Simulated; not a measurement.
Start of a relaxation of (GaP)4/(MgS)4 wurtzite (10-10) superlattice on MgS (GaP and MgS held in this type, which need not be the stable form):

```xyz
32
Lattice="4.0545 0.0000 0.0000 0.0000 6.4928 0.0000 0.0000 0.0000 27.3029" Properties=species:S:1:pos:R:3 pbc="T T T"
Ga     0.0000     0.0000     0.0000
P      0.0000     2.4413     0.0000
Ga     2.0272     3.2464     1.1048
P      2.0272     5.6877     1.1048
Ga     2.0272     0.0000     3.3145
P      2.0272     2.4413     3.3145
Ga     0.0000     3.2464     4.4193
P      0.0000     5.6877     4.4193
Ga     0.0000     0.0000     6.6289
P      0.0000     2.4413     6.6289
Ga     2.0272     3.2464     7.7337
P      2.0272     5.6877     7.7337
Ga     2.0272     0.0000     9.9434
P      2.0272     2.4413     9.9434
Ga     0.0000     3.2464    11.0482
P      0.0000     5.6877    11.0482
Mg     0.0000     0.0000    13.3235
S      0.0000     2.4413    13.3235
Mg     2.0272     3.2464    14.4939
S      2.0272     5.6877    14.4939
Mg     2.0272     0.0000    16.8347
S      2.0272     2.4413    16.8347
Mg     0.0000     3.2464    18.0052
S      0.0000     5.6877    18.0052
Mg     0.0000     0.0000    20.3460
S      0.0000     2.4413    20.3460
Mg     2.0272     3.2464    21.5164
S      2.0272     5.6877    21.5164
Mg     2.0272     0.0000    23.8573
S      2.0272     2.4413    23.8573
Mg     0.0000     3.2464    25.0277
S      0.0000     5.6877    25.0277
```

Calculation: PBE (plane waves to 420 eV, PAW). Spin–orbit coupling is left out. Its k-point mesh 6×4×1, Fermi–Dirac width 0.01 eV.

Held fixed: cell quantities a, b, angles; free forces relaxed under 0.02 eV/Å.

### Question
What does it relax into, and how much energy is released?

### Answer
The energy falls by 0.307 eV, and the end has space group Pmc2_1, which the start had and the run cannot lower.

```xyz
32
Lattice="4.0545 0.0000 0.0000 0.0000 6.4928 0.0000 0.0000 0.0000 27.3360" Properties=species:S:1:pos:R:3 pbc="T T T"
Ga     0.0000    -0.0016     0.0824
P      0.0000     2.3734     0.0706
Ga     2.0272     3.1286     1.1510
P      2.0272     5.5742     1.0484
Ga     2.0272    -0.0816     3.3003
P      2.0272     2.3437     3.4013
Ga     0.0000     3.1579     4.4574
P      0.0000     5.5869     4.3597
Ga     0.0000    -0.0884     6.6041
P      0.0000     2.3405     6.7019
Ga     2.0272     3.1648     7.7612
P      2.0272     5.5900     7.6602
Ga     2.0272    -0.1178     9.9106
P      2.0272     2.3278    10.0132
Ga     0.0000     3.2448    10.9792
P      0.0000     5.6198    10.9909
Mg     0.0000     0.0251    13.3543
S      0.0000     2.5265    13.2906
Mg     2.0272     3.3347    14.4724
S      2.0272     5.7908    14.5615
Mg     2.0272     0.0765    16.8873
S      2.0272     2.5486    16.8166
Mg     0.0000     3.3238    17.9986
S      0.0000     5.7938    18.0593
Mg     0.0000     0.0774    20.3990
S      0.0000     2.5474    20.3383
Mg     2.0272     3.3229    21.5102
S      2.0272     5.7950    21.5809
Mg     2.0272     0.0883    23.9252
S      2.0272     2.5444    23.8361
Mg     0.0000     3.2715    25.0433
S      0.0000     5.7729    25.1070
```
